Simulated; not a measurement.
## Effect of uniaxial strain ε_xx = −0.49 % on NbN

The parent structure is NbN in the rock salt structure (space group Fm-3m, No. 225; a = 4.412 Å; relaxed with 0.1 eV smearing). Axes: x, y, z lie along the cube axes.

One thing is altered: the cell is compressed by 0.49 % along x with no lateral relaxation, atoms relaxed at fixed cell.

All numbers come from DFT with r2SCAN, PAW potentials and a 500 eV plane-wave cutoff, without spin-orbit coupling. Γ-centred 23×23×23 mesh, Fermi–Dirac width 0.1 eV.

| quantity | base | changed | shift |
|---|---|---|---|
| volume per atom | 10.73 Å³ | 10.68 Å³ | -0.05 Å³ |
| space group | Fm-3m (No. 225) | I4/mmm (No. 139) | – |
| shortest interatomic distance | 4.169 bohr | 4.148 bohr | -0.020 bohr |
| energy relative to the base (free energy F) | 0 meV/atom | +0.6 meV/atom | +0.6 meV/atom |
| band gap | zero | zero | – |
| stress (xx, yy, zz, yz, xz, xy; compression positive) | – | (3.5, 0.7, 0.7, 0.0, 0.0, 0.0) GPa | – |

Final structure:

```xyz
2
Lattice="0.0000 2.2059 2.2059 2.1951 0.0000 2.2059 2.1951 2.2059 0.0000" Properties=species:S:1:pos:R:3 pbc="T T T"
N      0.0000     0.0000     0.0000
Nb     2.1951     2.2059     2.2059
```

Relaxations can't break the symmetry they start with, and stability was not tested.
